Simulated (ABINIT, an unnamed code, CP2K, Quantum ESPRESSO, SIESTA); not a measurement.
## One structure in several programs: LuIn3 (Pm-3m, 4 atoms in the cell)

Self-consistent single point.

```
CELL_PARAMETERS angstrom
      4.57392     0.00000     0.00000
      0.00000     4.57392     0.00000
      0.00000     0.00000     4.57392
ATOMIC_POSITIONS crystal
  Lu 0.00000 0.00000 0.00000
  In 0.50000 0.00000 0.50000
  In 0.00000 0.50000 0.50000
  In 0.50000 0.50000 0.00000
```

All programs got the same cell, k-point mesh and kind of occupations (in the unnamed code's words: kpoints.mp_grid.grid = 6 6 6; scf.occupations.method = fermi_dirac; scf.occupations.width = 0.05 eV); potentials, basis and cutoffs are each program's usual ones.

| code | model | pressure (GPa) | k-points | cutoff |
|---|---|---|---|---|
| SIESTA | GGA PBEsol, numerical atomic orbitals DZP, PseudoDojo PBEsol standard norm-conserving potentials (rewritten from UPF to PSML) | -2.87 | 132 | grid 400 Ry |
| unnamed code | PBEsol, default PAW files made with PBE | -2.15 | 20 | 420 eV |
| Quantum ESPRESSO | PBEsol, PSlibrary ultrasoft (PBE) pseudopotentials | -3.44 | 20 | 50 Ry |
| ABINIT | PBEsol, PAW (JTH v2.0 PBE PAW, files made for PBE) | -2.33 | 20 | 24 Ha |
| CP2K | PBEsol, GPW, TZVP-MOLOPT-SR-GTH basis, GTH-PBE potentials (GTH_POTENTIALS) | -1.55 | 112 | grid 500 Ry |

The spread over the programs that give each value: pressure within 1.89 GPa.

The starting cell comes from a database of computed structures (which also holds hypothetical and non-ambient phases and stackings), without a prior relaxation at this level. On the unnamed code's run: Spin-orbit coupling is off.

Q: Why do the programs differ, and what cannot be compared?

A: Differences of this kind can come from the potentials, where these differ, and from what each basis and cutoff leave unconverged. The valence holds different numbers of electrons (SIESTA 64, the unnamed code 64, Quantum ESPRESSO 50, ABINIT 64, CP2K 64). The zero of total energies and Fermi levels follows the potentials and each program's conventions, so they are not compared here. SIESTA and CP2K use small atom-centred bases, whose incompleteness enters pressures, forces and empty levels differently from a plane-wave cutoff. The unnamed code's pressure is given at a fixed set of plane waves, as the other plane-wave codes print theirs; with its correction for the finite basis it is -2.10 GPa. The programs reduce the same mesh by symmetry to different extents, which changes the work and not the result. In the pressure, Quantum ESPRESSO (by 1.11) lies more than 1 GPa from the median of the plane-wave programs.

Left out of this page: Elk and FLEUR (not drawn, or without a comparable value).

Keys are those of the unnamed code.
